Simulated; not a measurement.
C (P6_3/mmc) under biaxial stress in the c plane (compression positive): electron mass along x by r2SCAN, rigid bands (plane waves, PAW, scalar-relativistic). The unloaded cell, whose axes the loads refer to:

```yaml
crystal:
  lattice:
    - [2.49882, 0.00000, 0.00000]
    - [-1.24941, 2.16404, 0.00000]
    - [0.00000, 0.00000, 4.16086]
  atoms:
    - { symbol: C, position: [0.33333, 0.66667, 0.00030] }
    - { symbol: C, position: [0.66667, 0.33333, 0.50030] }
    - { symbol: C, position: [0.33333, 0.66667, 0.37470] }
    - { symbol: C, position: [0.66667, 0.33333, 0.87470] }
```

```json
[
 {"biaxial stress in the c plane (compression positive) (GPa)": "-44", "volume per atom (Å³)": "6.08", "electron mass along x (mₑ)": "?"},
 {"biaxial stress in the c plane (compression positive) (GPa)": "-33", "volume per atom (Å³)": "5.95", "electron mass along x (mₑ)": "0.493"},
 {"biaxial stress in the c plane (compression positive) (GPa)": "-22", "volume per atom (Å³)": "5.83", "electron mass along x (mₑ)": "0.481"},
 {"biaxial stress in the c plane (compression positive) (GPa)": "-11", "volume per atom (Å³)": "5.72", "electron mass along x (mₑ)": "0.470"},
 {"biaxial stress in the c plane (compression positive) (GPa)": "0", "volume per atom (Å³)": "5.63", "electron mass along x (mₑ)": "0.461"},
 {"biaxial stress in the c plane (compression positive) (GPa)": "11", "volume per atom (Å³)": "5.54", "electron mass along x (mₑ)": "0.453"},
 {"biaxial stress in the c plane (compression positive) (GPa)": "22", "volume per atom (Å³)": "5.45", "electron mass along x (mₑ)": "0.446"},
 {"biaxial stress in the c plane (compression positive) (GPa)": "33", "volume per atom (Å³)": "5.38", "electron mass along x (mₑ)": "0.440"}
]
```

Question: Fit a straight line to ln(electron mass along x) against the load over the rows given, and predict the row at -44 GPa.

Answer: The means are x̄ = 0.000 GPa and ȳ = -0.7698; Σ(x − x̄)(y − ȳ) = -5.821 and Σ(x − x̄)² = 3388, so the slope is -0.172 % per GPa, and the rows given lie within 0.59 % of the line. At -44 GPa the line gives 0.499 mₑ; the calculation gives 0.494 mₑ, 1.1 % from it.

Masses are for dilute carriers at 300 K, harmonic means over directions unless an axis is named. Spin-orbit coupling is left out. Stresses and pressures are the targets of the relaxation. The structure type is held at every load. Geometry: cell and atoms relaxed with PBEsol.
